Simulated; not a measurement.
We consider YN (model structure, started from the GeS type, Fm-3m, No. 225, 8 atoms in the cell), described by HSE06 (PAW).

Numerical settings: plane-wave cutoff 460 eV, 4×6×6 k mesh (along the axes of the cell as run), Fermi–Dirac smearing 0.01 eV, scalar-relativistic PAW data made under PBE.

Cell (relaxed with PBEsol):

```
CELL_PARAMETERS angstrom
      9.71243     0.00000     0.00000
      0.00000     3.43401     0.00000
      0.00000     0.00000     3.43407
ATOMIC_POSITIONS crystal
  Y  0.12500 0.25000 0.25000
  Y  0.37500 0.75000 0.75000
  Y  0.87500 0.75000 0.75000
  Y  0.62500 0.25000 0.25000
  N  0.87500 0.25000 0.25000
  N  0.62500 0.75000 0.75000
  N  0.12500 0.75000 0.75000
  N  0.37500 0.25000 0.25000
```

Question: What does this level give for the band gap?

Answer: 
* **band gap**: 1.05 eV (on the SCF k mesh)

Note: cell and atoms aren't relaxed at this level (pressure 2.8 GPa).

Spin–orbit coupling is not included.

Computed values are for the static lattice.

Computing time: about 4 core-minutes (a rough figure).

A model structure was made by putting elements into a prototype or built by hand; here it ended with the formula and space group of a phase in our tables.

The program is a quantum-chemistry and plane-wave code.
